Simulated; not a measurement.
We consider PbI2 (R-3m, No. 166, 6 atoms in the cell; start COD 9009143), described by PBEsol (PAW).

Settings: plane-wave cutoff 520 eV, 8×8×8 k mesh, Fermi–Dirac smearing 0.01 eV, scalar-relativistic PAW data made under PBE.

Cell (relaxed at this level):

```yaml
crystal:
  lattice:
    - [2.27023, 1.31072, 14.20032]
    - [-2.27023, 1.31072, 14.20032]
    - [0.00000, -2.62143, 14.20032]
  atoms:
    - { symbol: Pb, position: [0.00000, 0.00000, 0.00000] }
    - { symbol: Pb, position: [0.50000, 0.50000, 0.50000] }
    - { symbol: I, position: [0.12295, 0.12295, 0.12295] }
    - { symbol: I, position: [0.87705, 0.87705, 0.87705] }
    - { symbol: I, position: [0.28962, 0.28962, 0.28962] }
    - { symbol: I, position: [0.71038, 0.71038, 0.71038] }
```

Give the computed band gap.


band gap: 2.17 eV (on the SCF k mesh)

Note: the relaxation could not lower the start's symmetry, so the cell can be a saddle point above a distorted one.

Spin–orbit coupling is not included; with these elements it can move the gap by several tenths of an eV or more.

Static lattice: no zero-point or thermal effects.

The result took roughly 9 core-minutes.
